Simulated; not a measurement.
# K2PtCl6 (Fm-3m, No. 225, 9 atoms in the cell; start COD 2105524)

The numbers are results of r²SCAN+rVV10 (plane waves, PAW), not measurements.

Settings: plane-wave cutoff 560 eV, 6×6×6 k mesh, Fermi–Dirac smearing 0.01 eV, scalar-relativistic PAW data made under PBE.

Cell (relaxed at this level):

```xyz
9
Lattice="0.0000 4.8305 4.8305 4.8305 0.0000 4.8305 4.8305 4.8305 0.0000" Properties=species:S:1:pos:R:3 pbc="T T T"
Pt     0.0000     0.0000     0.0000
K      7.2457     7.2457     7.2457
K      2.4152     2.4152     2.4152
Cl     4.8305     4.8305     7.3349
Cl     4.8305     4.8305     2.3260
Cl     4.8305     7.3349     4.8305
Cl     4.8305     2.3260     4.8305
Cl     7.3349     4.8305     4.8305
Cl     2.3260     4.8305     4.8305
```

| Item | Result |
|---|---|
| band gap | 1.95 eV (on the SCF k mesh) |
| direct gap at Γ | 3.26 eV |

Note: the relaxation could not lower the start's symmetry, so the cell can be a saddle point above a distorted one.

Spin–orbit coupling is not included.

The computed numbers hold no vibrational or temperature effects.

The program is a quantum-chemistry and plane-wave code.
